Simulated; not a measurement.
# What O → C does to Ga2O3

Start from Ga2O3 in the corundum structure (space group R-3c, No. 167; a = 5.058 Å, c = 13.624 Å (hexagonal axes)).

It is then changed as follows: every O is replaced by C, then cell and atoms are relaxed.

Level of theory: PBE, PAW, 420 eV (no SOC), earlier PAW set. Γ-centred 10×10×10 mesh, Fermi–Dirac width 0.05 eV, for the changed cell.

The volume per atom increases by 1.36 Å³ to 11.42 Å³ and the density drops by 1.09 g/cm³ (6.19 g/cm³ → 5.10 g/cm³). The c/a ratio falls by 0.478 to 2.216 and the space group is still R-3c (No. 167). The shortest interatomic distance goes up by 9.3 pm (195.2 pm → 204.5 pm) and the band gap goes from 2.41 eV to zero.

No phonon test of stability was made. As relaxed here, Ga2C3 is a hypothetical phase, not in the database extracts checked. All final runs are without spin polarisation. Ga2C3 changed shape or symmetry markedly on relaxing and may have left the parent's structure type.
